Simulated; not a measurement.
**What isotropic strain +3.00 % does to PtSe2**

Take PtSe$_{2}$ in the CdI2 type structure (space group P-3m1, No. 164; a = 3.739 Å, c = 4.635 Å; layered; relaxed with 0.1 eV smearing) as the base.

Now apply this change: an isotropic linear strain of +3.00 %, atoms relaxed at fixed cell.

All numbers come from PBEsol-D3(BJ) (PAW; 420 eV plane waves; no SOC). Settings: 18×18×13 k-points, 0.1 eV Fermi–Dirac smearing.

* **Volume per atom**: 20.44 Å³ (base 18.70 Å³)
* **Space group**: P-3m1 (No. 164) (base P-3m1 (No. 164))
* **Shortest interatomic distance**: 2.538 Å (base 2.500 Å)
* **Energy relative to the base (free energy F)**: +42 meV/atom
* **Pressure (mean of the normal stresses, compression positive)**: -7.0 GPa (base 0.0 GPa)
* **Band gap**: zero (base zero)
* **Largest internal atomic displacement**: 0.075 Å

Final structure:

```xyz
3
Lattice="3.8507 0.0000 0.0000 -1.9253 3.3348 0.0000 0.0000 0.0000 4.7741" Properties=species:S:1:pos:R:3 pbc="T T T"
Pt     0.0000     0.0000     0.0000
Se     0.0000     2.2232     1.2232
Se     1.9253     1.1116     3.5509
```

Whether these cells are dynamically stable was not tested. The final runs are not spin-polarised.
